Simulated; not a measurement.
**O on monolayer 1H MoS2, one in a 3x3 cell, started at the site 'top S'**

Host crystal: monolayer 1H MoS2, with a band gap (PBE, scalar-relativistic without spin-orbit coupling).

All values below come from r2SCAN, at the PBE geometry and the start's symmetry (plane waves to 500 eV, PAW).

Model: 28-atom slab, 2x2x1 mesh, Fermi-Dirac 0.01 eV, dipole correction, single point; on the structure that PBE left under its start's symmetry; spin-polarised, no spin-orbit, no U, no dispersion correction. The starting moment vanished. The program's check for a lower electronic state was not made. At the end it is bonded to S. In PBE it is, or lies within 0.03 eV of, the lowest of the starts that converged; the order may differ at this level.

* **adsorption energy against ½ O2(g) at the same level**: -0.50 eV
* **change of the step from the bottom to the top vacuum level, against the clean slab**: 0.50 eV
* **height of the binding atom over the mean of the host atoms within 0.3 Å of the top one**: 2.649 bohr
* **magnetic moment of the cell**: 0.00 μB
* **nearest host atoms of the binding atom**: S at 1.49 Å, S at 3.48 Å, S at 3.48 Å
* **cost**: very roughly 5 core-minutes

A negative adsorption energy means that the adsorbate is more stable on the surface than in its reference.
